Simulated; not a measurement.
Take ZrB₂ (space group P6/mmm, No. 191; a = 3.171 Å, c = 3.542 Å; relaxed with 0.1 eV smearing) as the base. Axes: x lies along a and z along c of the hexagonal cell.

Level of theory: PBE, no spin-orbit coupling.

Before the change:

| Property | Value |
|---|---|
| Shortest interatomic distance | 3.460 bohr |

Modification: compressive biaxial strain of 1.50 % in the plane normal to [001], as in epitaxy on a mismatched substrate; the out-of-plane cell vector and the atoms relax.

Question: Predict the out-of-plane strain.

Answer: The out-of-plane strain amounts to +0.85 %; the shortest interatomic distance, B–B within the plane, simply follows the imposed strain and decreases by 0.052 bohr (3.460 bohr → 3.408 bohr).

Stability against distortions was not tested. All final runs are without spin polarisation.
